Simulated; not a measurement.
## Relaxation of the atoms of a (101) slab of SnSb (cut from a parent of space group no. 216; 16 atoms in the cell) at several settings

```
SnSb
1.0
    6.91845     0.00000     0.00000
    0.00000     9.78417     0.00000
    0.00000     0.00000    23.33810
Sn Sb
8 8
Direct
  0.00000   0.62500   0.44759
  0.50000   0.37500   0.34279
  0.00000   0.12500   0.44759
  0.50000   0.87500   0.34279
  0.00000   0.12500   0.65721
  0.50000   0.87500   0.55241
  0.00000   0.62500   0.65721
  0.50000   0.37500   0.55241
  0.25000   0.12500   0.34279
  0.75000   0.37500   0.44759
  0.25000   0.62500   0.34279
  0.75000   0.87500   0.44759
  0.25000   0.62500   0.55241
  0.75000   0.87500   0.65721
  0.25000   0.12500   0.55241
  0.75000   0.37500   0.65721
```

Base: LDA (PW92), default PAW files made with PBE. Its settings: kpoints.mp_grid.grid = 3 3 1; hamiltonian.xc = lda; hamiltonian.pseudopotentials = {kind: paw} (the program's default PAW files); scf.occupations.method = fermi_dirac; scf.occupations.width = 0.1 eV; efield.axis = 3; efield.dipole_correction = true.

Each line gives the change from the base single point and the result:

- atoms moved at random; scf.convergence.dr2_threshold: default (1e-07 eV) → 0.001 eV; relax: default → atoms; relax.f_tol: default → 0.03 eV/Å: largest force (vector length) 0.031 eV/Å; relaxation steps 4; free energy against the base single point -33.0 meV/atom.
- atoms moved at random; relax: default → atoms; relax.f_tol: default → 0.03 eV/Å: largest force (vector length) 0.031 eV/Å; relaxation steps 4; free energy against the base single point -33.0 meV/atom.
- relax: default → atoms: largest force (vector length) 0.009 eV/Å; relaxation steps 5; free energy against the base single point -33.1 meV/atom.

The starting cell comes from a database of computed structures (which also holds hypothetical and non-ambient phases and stackings), without a prior relaxation at this level. That crystal is zinc-blende SnSb, a hypothetical phase: real SnSb has a distorted rock-salt structure. The slab is cut from it, and its faces are unrelaxed in the base single point only; the other runs relax the atoms in the fixed cell.

Keys are those of the program.
